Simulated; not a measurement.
## SiC: pressure series

Base system: SiC (space group P6_3mc, No. 186).

```yaml
crystal:
  lattice:
    - [3.07812, 0.00000, 0.00000]
    - [-1.53906, 2.66573, 0.00000]
    - [0.00000, 0.00000, 10.07618]
  atoms:
    - { symbol: Si, position: [0.00000, 0.00000, 0.00032] }
    - { symbol: Si, position: [0.00000, 0.00000, 0.50032] }
    - { symbol: Si, position: [0.66667, 0.33333, 0.75025] }
    - { symbol: Si, position: [0.33333, 0.66667, 0.25025] }
    - { symbol: C, position: [0.00000, 0.00000, 0.81285] }
    - { symbol: C, position: [0.00000, 0.00000, 0.31285] }
    - { symbol: C, position: [0.66667, 0.33333, 0.56221] }
    - { symbol: C, position: [0.33333, 0.66667, 0.06221] }
```

Cell and atoms are relaxed at each pressure.

Levels (PAW, earlier PAW set): PBEsol (420 eV, spin-orbit coupling left out); r2SCAN (500 eV, no SOC); HSE06 (420 eV, spin-orbit coupling left out); PBEsol+SOC (420 eV, noncollinear with spin-orbit coupling).

Band gaps by level, all at the geometries relaxed with PBEsol:

```csv
case,PBEsol,r2SCAN,HSE06,PBEsol+SOC
base,2.12 eV,2.60 eV,3.14 eV,2.11 eV
pressure −2 GPa,2.12 eV,2.59 eV,3.14 eV,2.11 eV
pressure −1 GPa,2.12 eV,2.59 eV,3.14 eV,2.11 eV
pressure 1.8 GPa,2.12 eV,2.60 eV,3.15 eV,2.11 eV
pressure 4.2 GPa,2.12 eV,?,3.15 eV,2.12 eV
pressure 18 GPa,2.13 eV,2.63 eV,3.18 eV,2.13 eV
pressure 45 GPa,2.14 eV,?,3.21 eV,2.13 eV
pressure 60 GPa,2.14 eV,?,?,2.14 eV
```

Complete the table.


- pressure 4.2 GPa, r2SCAN: 2.61 eV
- pressure 45 GPa, r2SCAN: 2.65 eV
- pressure 60 GPa, r2SCAN: 2.66 eV
- pressure 60 GPa, HSE06: 3.22 eV

Single points use the geometry relaxed with PBEsol. The hybrid gap comes from the SCF mesh plus the semilocal run's edge points and a few special points and is an upper bound. The spin-orbit shifts are approximate. Load acts through the strain it causes; cell and atoms are relaxed under it. No phonon test of stability was made. Competing high-pressure phases were not computed.
